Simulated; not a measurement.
# A computed series for TiSi2: response to strain

Take TiSi$_{2}$ (space group Fddd, No. 70; a = 4.806 Å, b = 8.265 Å, c = 8.565 Å) as the base. Axes: x, y, z lie along a, b, c of the conventional cell.

Strains are applied to the cell and any free atomic positions relax; under biaxial strain the out-of-plane vector relaxes too; under stress the whole cell relaxes.

Levels (PAW): PBE (420 eV, no SOC); r2SCAN (500 eV, spin-orbit coupling left out).

The base cell above is that of PBE; each level relaxes its own structures.

Notes on the quantities. energy relative to the base: free energy F.

```tsv
case	energy relative to the base, PBE	energy relative to the base, r2SCAN
biaxial strain −4.33 %, plane normal [001], relaxed out of plane	+62 meV/atom	+64 meV/atom
biaxial strain −0.48 %, plane normal [001], relaxed out of plane	+0.7 meV/atom	+0.7 meV/atom
biaxial strain +1.93 %, plane normal [001], relaxed out of plane	+9.6 meV/atom	+10 meV/atom
isotropic strain −5.34 %	+195 meV/atom	+0.202 eV/atom
uniaxial strain ε_xx = +1.75 %	+4.0 meV/atom	+4.3 meV/atom
strain tensor (xx, yy, zz, yz, xz, xy) = (−0.51, +1.13, −0.09, +0.75, +2.19, −1.65) %	+17 meV/atom	+18 meV/atom
tensor shear ε_yz = +0.81 %	+0.9 meV/atom	+0.9 meV/atom
uniaxial stress, 2 GPa compression along x	+0.6 meV/atom	+0.5 meV/atom
```

The two levels differ by at most about 7.5 meV/atom. They put the cases in the same order.

Without a gap, meshes like the base's 13×13×13 leave anisotropic stresses uncertain by several tenths of a GPa, and small strain energies with them. Stability under load was not tested beyond the relaxation. The final runs are not spin-polarised.
